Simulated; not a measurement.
The reference is BaAg₂GeS₄ (space group I-42m, No. 121).

```xyz
8
Lattice="-3.3632 3.3632 4.0252 3.3632 -3.3632 4.0252 3.3632 3.3632 -4.0252" Properties=species:S:1:pos:R:3 pbc="T T T"
Ge     0.0000     0.0000     4.0252
Ag     0.0000     3.3632     2.0126
Ag     3.3632     0.0000     2.0126
S      1.2898     1.2898     2.7532
S      1.2898    -1.2898     5.2972
S      2.0734     2.0734    -1.2720
S     -1.2898     1.2898     5.2972
Ba     0.0000     0.0000     0.0000
```

Cartesian axes are those of the cell as printed.

Level of theory: Kohn–Sham DFT with the PBEsol functional, run with PAW and 420 eV plane waves, spin-orbit coupling left out.

One thing is altered: an isotropic linear strain of +2.25 %; the atoms relax in the strained cell.

### Question
Predict the stress tensor and what it implies for the stiffness.

### Answer
Stress of the strained cell less that of the base (GPa, compression positive):
```
  -3.73    0.00    0.00
   0.00   -3.73    0.00
   0.00    0.00   -2.57
```

Then B = −ΔP/(ΔV/V₀) with ΔV/V₀ = 0.0690 gives secant stiffness values (nonlinear terms included at this strain): B (at held cell shape, above the free-shape value) ≈ 48 GPa.

As a check, the harmonic strain energy −½ V₀ Δσ:ε is 16 meV/atom; the computed energy rise is 18 meV/atom.

Whether these cells are dynamically stable was not tested.
